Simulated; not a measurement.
Cu3N, response to strain

Consider Cu3N (space group Pm-3m, No. 221; a = 3.721 Å). Axes: x, y, z lie along the cube axes.

Strains are applied to the cell and any free atomic positions relax; under biaxial strain the out-of-plane vector relaxes too.

Calculations: Kohn–Sham DFT with the LDA functional, run with PAW and 420 eV plane waves, scalar-relativistic without spin-orbit coupling.

Candidates:
(a) biaxial strain −1.00 %, plane normal [111], relaxed out of plane
(b) biaxial strain −1.50 %, plane normal [111], relaxed out of plane
(c) biaxial strain −2.50 %, plane normal [111], relaxed out of plane

Notes on the quantities. energy relative to the base: free energy F.

Q: Order them by energy relative to the base, lowest first.

A: (a) biaxial strain −1.00 %, plane normal [111], relaxed out of plane (+0.8 meV/atom), (b) biaxial strain −1.50 %, plane normal [111], relaxed out of plane (+1.9 meV/atom), (c) biaxial strain −2.50 %, plane normal [111], relaxed out of plane (+5.4 meV/atom)

No phonon test of stability was made. The final runs are not spin-polarised.
